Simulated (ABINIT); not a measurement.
# σyy against uniaxial strain in zinc-blende GaN (space group 216): C12 (ABINIT, PBE)

```
GaN
1.0
    0.00000     2.27494     2.27494
    2.24082     0.00000     2.27494
    2.24082     2.27494     0.00000
Ga N
1 1
Direct
  0.00000   0.00000   0.00000
  0.75000   0.75000   0.75000
```

Method: PBE, norm-conserving pseudopotentials (PseudoDojo nc-sr-05 PBE standard) (plane waves; ABINIT 10.0.3). Settings: pseudos = [Ga.upf, N.upf]; ecut = 55 Ha; occopt = 3; tsmear = 0.00036749 Ha; ngkpt = 14 14 14; nshiftk = 1; shiftk = 0 0 0; potentials = PseudoDojo nc-sr-05 PBE standard; nband = 14; kptopt = 1; nstep = 80; tolvrs = 1e-12. The cell above is the first row's. The rows stretch one cube axis (x) by the strain ε and hold the other two. Stress is positive in tension. In all rows fractional positions and the k mesh are held.

| ε (%) | σyy (GPa) |
|---|---|
| -1.5 | -2.06 |
| -1.0 | -1.33 |
| -0.5 | -0.64 |
| 0.0 | 0.03 |
| 0.5 | 0.67 |
| 1.0 | 1.29 |
| 1.5 | 1.89 |
| 2.0 | ? |

Taking a parabola for σyy over the 7 complete rows: Least squares gives σyy = 0.029 + 1.3143·ε - 0.0505·ε². Residuals (row less fit): -0.004, 0.006, 0.001, 0.001, -0.004, -0.003, 0.003; standard error 0.004 (degrees of freedom: 4). The slope at ε = 0, 1.3143 GPa per cent, gives C12 ≈ 100 × 1.3143 = 131 GPa, for the static lattice.

Question: What does the fit predict for σyy at ε = 2.0, and how far is the calculated value from it?

Answer: σyy = 0.029 + 1.3143 × 2.0 - 0.0505 × 2.0² = 2.456 GPa. The calculation gives 2.46 GPa, which the fit meets to the printed digits. The row lies outside the fitted rows, so this is an extrapolation. From the scatter of the fitted rows alone, a prediction at this place has a standard error of 0.008 GPa, so the miss is 0.5 times that.

Carrying the step between the two nearest rows on in a straight line would have given 2.49, off by 0.03; series whose last step already gives the withheld value aren't shown. The reference cell has the volume at which an earlier scan in this program and functional put its minimum by a fit. This is a metastable polymorph. The runs keep the symmetry of the cell, so they don't test it for distortions. The unstrained cell stands at a pressure of -0.03 GPa, and the constants belong to that pressure. By symmetry this strain leaves no force on the atoms; the largest in the rows is 0.000 eV/Å. Cutoffs and mesh are single choices, not tested for convergence of this quantity. Series with a scatter that would blur these digits, or in which a gap closes, are not shown. Strain series were run only where this level's volume lies within 10 % of a first guess from the measured size.
